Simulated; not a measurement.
The parent structure is a 16-atom supercell of BaO in the rock salt structure (space group Fm-3m, No. 225; a = 5.544 Å) at its relaxed geometry.

Computed with plane-wave PAW DFT at the r2SCAN level (unnamed code 500 eV), no spin-orbit coupling.

Before the change:

| Quantity | Value |
|---|---|
| Pressure | 0.0 GPa |

Now apply this change: one O atom is replaced by S, atoms relaxed at fixed cell, starting from a slightly rattled geometry.

Tabulated Pauling electronegativity and covalent radius: O 3.44, 0.66 Å; S 2.58, 1.05 Å.

**Question.** What happens to the largest displacement of a host atom from its site in the perfect cell and pressure?

**Answer.** The largest displacement of a host atom from its site in the perfect cell amounts to 0.14 Å; the pressure goes from zero to 5.3 GPa.

Other magnetic orders, which the real material may have, were not ruled out. The cell is small, so the values are those of an ordered compound at a high defect concentration; dilute-limit values will differ. Seeded moments were not kept for S on a O site. The defect cell is spin-polarised and ends with 0.0 μB.
